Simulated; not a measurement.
**Defect calculation: Ti on the Ca site + O vacancy in rock-salt CaO**

The numbers are results of PBE, PAW (plane waves to 420 eV), not measurements. The supercell holds 64 host sites (2×2×2 repeats of a cell of 8 atoms), with a 2×2×2 shifted k-point sampling for the final energies. Sites at the start: the Ca site; O 2.42 Å away. Charged cells carry a point-charge image correction with potential alignment at far atoms. Dielectric constants: PBE linear response of the host. Host gap at this level: 3.66 eV. Finite-size and sampling errors can reach tenths of an eV here. Levels are measured in PBE's own, too narrow, gap. Spin–orbit coupling is left out, and no Hubbard U is applied to the open shells. Each state is the lowest found from its start.

Formation energies E_f are given with the Fermi level at the valence-band maximum. Chemical conditions: O-rich (Δμ(Ca) = -5.89 eV, Δμ(O) = 0.00 eV, Δμ(Ti) = -9.15 eV, bounded by anatase TiO2; only phases computed here count, gases as isolated molecules at 0 K). Reference phases: Ca: fcc Ca, O: O2 molecule in a box, Ti: hcp Ti.

The name describes the start; the neighbours show where the atoms ended.

Charges with a result: +2, +1, 0, −1. Others weren't obtained, and one of them could lie lower, also by skipping a charge.

```
charge         moment (μB)  point group  largest move off a lattice site (Å)  neighbours of the last Ti atom of the defect at the end (Å)  image correction with alignment (eV)  E_f, O-rich (eV)  above the lowest spin state (eV)
------  ------------------  -----------  -----------------------------------  -----------------------------------------------------------  ------------------------------------  ----------------  --------------------------------
+2      not spin-polarised           Cs                                 0.44                       O 1.91, O 1.91, O 2.03, O 2.31, O 2.33                                  0.33              6.16                              0.00
+2                     2.0          C2v                                 0.40                       O 2.03, O 2.03, O 2.10, O 2.26, O 2.26                                  0.34              6.35                              0.19
+1                     1.0          C2v                                 0.36                       O 2.05, O 2.05, O 2.28, O 2.29, O 2.31                                  0.02              8.70                              0.00
+1                     1.0          C2v                                 0.36                       O 2.05, O 2.05, O 2.28, O 2.29, O 2.31                                  0.02              8.70                              0.00
0                      2.0          C4v                                 0.13                       O 2.28, O 2.28, O 2.28, O 2.29, O 2.43                                  0.00             11.89                              0.00
0       not spin-polarised          C2v                                 0.35                       O 2.06, O 2.06, O 2.40, O 2.40, O 2.41                                  0.00             12.43                              0.54
−1†                    3.0            –                                 0.09                       O 2.39, O 2.41, O 2.41, O 2.41, O 2.41                                  0.20                 –                              0.00
−1†                    3.0            –                                 0.09                       O 2.39, O 2.41, O 2.41, O 2.41, O 2.41                                  0.20                 –                              0.00
```

† Not settled in this cell, so no level is given: charge −1: level within 0.1 eV of a band edge or past it.

Point groups are those of the whole cell at tolerances of 0.03 and 0.1 Å ("near" where only the looser one holds); none is given for unsettled states.

Starting moments that weren't kept: charge +1 began with 3 μB and ended with 1.0; charge 0 began with 4 μB and ended with 2.0; charge −1 began with 1 μB and ended with 3.0; charge −1 began with 5 μB and ended with 3.0.

Transition levels above the valence-band maximum: ε(+2/+1) = 2.53 eV; ε(+1/0) = 3.19 eV. On the lower envelope of the bound states, inside the gap: (+2/+1) at 2.53 eV; (+1/0) at 3.19 eV.

Flagged in the runs: a strain field that reaches the edge of the cell.

All states together cost roughly 6 core-hours.
